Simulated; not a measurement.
System: NaCl (P-62m, No. 189; start mp-1120767; another space group than a measured phase of this formula). Method: G0W0@PBEsol (plane waves, hard PAW, contour deformation).

The cell is the one relaxed with PBEsol. Cell as run, with six Na and six Cl atoms: a = 6.6790 Å, b = 6.6790 Å, c = 6.9964 Å, α = 90.00°, β = 90.00°, γ = 120.00°.

The quasiparticle gap at Γ at a fixed k mesh 3×3×2:

```
response cutoff           value (eV)
------------------------  ----------
125 eV, 1576 empty bands       7.105
150 eV, 2071 empty bands       7.159
200 eV, 3189 empty bands       7.229
```

Taking the value to converge with the response cutoff E as E^(−3/2), extrapolate from the last two rows.

With y = y∞ + c/w and weights w = 1837 and 2828 for the last two rows, y∞ = (w2 y2 − w1 y1)/(w2 − w1) = (2828 × 7.229 − 1837 × 7.159)/991 = 7.359 eV, which lies 0.130 beyond the last row. Successive pairs of rows give 7.331, 7.359. The limit also hangs on the law assumed, so its last digits aren't firm.

The other settings are not extrapolated, so this is the limit in one setting alone.

A start named mp-… is a Materials Project structure, which can be a computed phase never made.
